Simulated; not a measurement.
Start from Li₂S in the anti-fluorite structure (space group Fm-3m, No. 225; a = 5.655 Å). Axes: x, y, z lie along the cube axes.

Computed with DFT with PBEsol, PAW potentials and a 420 eV plane-wave cutoff, no SOC.

Strains are applied to the cell and any free atomic positions relax.

One change was made to it. Results:

The pressure (mean of the normal stresses, compression positive) goes from zero to 0.21 GPa; the energy hardly moves; the band gap shrinks by 0.03 eV to 3.17 eV.

Task: Which of these changes matches the shifts?
A) uniaxial strain ε_zz = −1.50 %
B) uniaxial strain ε_zz = −2.50 %
C) uniaxial strain ε_zz = −0.50 %
D) uniaxial strain ε_zz = +0.50 %
E) uniaxial strain ε_zz = +2.00 %

Result: C, uniaxial strain ε_zz = −0.50 %. For comparison, the pressure in the other runs: uniaxial strain ε_zz = −2.50 % gives 1.11 GPa; uniaxial strain ε_zz = +2.00 % gives -0.80 GPa; uniaxial strain ε_zz = −1.50 % gives 0.65 GPa; uniaxial strain ε_zz = +0.50 % gives -0.21 GPa.

Semilocal Kohn–Sham gaps tend to fall short of experiment. Whether these cells are dynamically stable was not tested.
